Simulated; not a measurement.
The reference is CsCl in the CsCl type structure (space group Pm-3m, No. 221).

```
CELL_PARAMETERS angstrom
      4.20527     0.00000     0.00000
      0.00000     4.20527     0.00000
      0.00000     0.00000     4.20527
ATOMIC_POSITIONS crystal
  Cs 0.00000 0.00000 0.00000
  Cl 0.50000 0.50000 0.50000
```

Cartesian axes are those of the cell as printed.

The values are results of PBE (PAW; 420 eV plane waves; no spin-orbit coupling), not measurements.

Base values:

```
Property                                Value
-----------------------------  --------------
Electron mass                  0.36 mₑ (at Γ)
Shortest interatomic distance         3.642 Å
Gap character                     direct at Γ
```

Modification: uniaxial strain ε_yy = +2.51 %, all other strain components held at zero; the atoms relax in the strained cell.

### Question
What does the calculation give for the electron mass, shortest interatomic distance and gap character after the change?

### Answer
The electron mass changes from 0.36 mₑ (at Γ) to 0.37 mₑ (at Γ); the shortest interatomic distance goes up by 0.031 Å, from 3.642 Å to 3.673 Å; the gap character stays direct at Γ.

Effective masses come from finite differences of ±0.01 Å⁻¹. No phonon test of stability was made. Labels are those of the standard path for the cell's own space group.
